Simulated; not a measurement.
The reference is GaN in the zinc blende structure (space group F-43m, No. 216).

```
GaN
1.0
    0.00000     2.27425     2.27425
    2.27425     0.00000     2.27425
    2.27425     2.27425     0.00000
Ga N
1 1
Cartesian
  0.00000   0.00000   0.00000
  1.13713   1.13713   1.13713
```

Cartesian axes are those of the cell as printed.

All numbers come from PBE (plane waves to 420 eV, PAW, no SOC).

Strains are applied to the cell and any free atomic positions relax.

One change was made to it. Results:

```csv
quantity,base,after
energy relative to the base (free energy F),0 meV/atom,+8.2 meV/atom
"pressure (mean of the normal stresses, compression positive)",0.00 GPa,-4.80 GPa
gap character,direct at Γ,direct at Γ
shortest interatomic distance,1.970 Å,1.989 Å
```

### Question
Name the change that was made.
(A) uniaxial strain ε_zz = +2.00 %
(B) uniaxial strain ε_zz = +2.50 %
(C) uniaxial strain ε_zz = +3.00 %

### Answer
C, uniaxial strain ε_zz = +3.00 %. For comparison, the energy relative to the base in the other runs: uniaxial strain ε_zz = +2.00 % gives +3.7 meV/atom; uniaxial strain ε_zz = +2.50 % gives +5.7 meV/atom.

No phonon test of stability was made. This is not the structure that GaN has at room temperature and ambient pressure. k-point labels follow each cell's own Brillouin zone.

The program is an electronic-structure code.
